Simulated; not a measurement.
Where the default PAW files enter, the runs use the earlier of the program's two default sets.

Here is the system:

```
CELL_PARAMETERS angstrom
      2.90520     0.00000     0.00000
      0.00000    13.17145     0.00000
      0.00000     6.58572     3.80227
ATOMIC_POSITIONS crystal
  Si 0.25000 0.76892 0.05603
  Si 0.75000 0.23108 0.94397
  Si 0.75000 0.59387 0.63721
  Si 0.25000 0.40613 0.36279
  Si 0.25000 0.82495 0.58118
  Si 0.75000 0.17505 0.41882
  N  0.25000 0.66667 0.00000
  N  0.75000 0.33333 0.00000
  N  0.25000 0.03081 0.63904
  N  0.75000 0.96919 0.36096
  N  0.75000 0.70066 0.26853
  N  0.25000 0.29934 0.73147
  N  0.25000 0.66985 0.62949
  N  0.75000 0.33015 0.37051
```

Space group of this cell: P6_3/m. The cell is taken as given.

Method: r2SCAN (plane waves, PAW).

The current runs along the normal of the first two printed vectors; no spin-orbit coupling. Scaled by the factor s: all lengths (ions clamped). Meshes 10×8×8 and 10×4 across the current in all rows.

| s | mean pressure (GPa) | slowest mid-gap decay constant κ (1/Å) |
|---|---|---|
| 0.98 | 18.0 | ? |
| 1.00 | 0.1 | 0.392 |
| 1.02 | -13.8 | 0.360 |

Problem. Take the slope of the slowest mid-gap decay constant κ against ln s from the two given rows, extrapolate to s = 0.98, and say what the run there gives.

Solution. Slope = (0.360 − 0.392) / ln 1.02 = -1.62 1/Å. The line gives 0.392 + (-1.62) × ln 0.98 = 0.425 1/Å. The run gives 0.414 1/Å, 0.011 1/Å under the line, 33 % of the predicted step.
